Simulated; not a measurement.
The starting structures come from a database of crystals and need not be the phases stable at ambient conditions.

Input:

```
CELL_PARAMETERS angstrom
      4.61119     0.00000     0.00000
      2.30559     3.99341     0.00000
      2.30560     1.33114     7.50661
ATOMIC_POSITIONS crystal
  Mg 0.50082 0.50082 0.49754
  Cd 0.99949 0.99949 0.00152
  Te 0.87338 0.87338 0.37985
  Te 0.37629 0.37629 0.87113
```

Space group of this cell: R3m. The cell is taken as given; by PBEsol its mean pressure is -0.9 GPa.

These are PBEsol (plane waves, PAW) values and carry that method's errors.

The current runs along the normal of the first two printed vectors; no spin-orbit coupling. Scaled by the factor s: all lengths (ions clamped). Meshes 8×8×8 and 12×12 across the current in all rows.

```tsv
s	mean pressure (GPa)	band gap (eV)
0.98	1.5	?
1.00	-0.9	1.20
1.02	-2.7	1.02
```

Take the slope of the band gap against ln s from the two given rows, extrapolate to s = 0.98, and say what the run there gives.

Slope = (1.02 − 1.20) / ln 1.02 = -9.09 eV. The line gives 1.20 + (-9.09) × ln 0.98 = 1.38 eV. The run gives 1.40 eV, which agrees with the line within the rounding of the printed gaps.
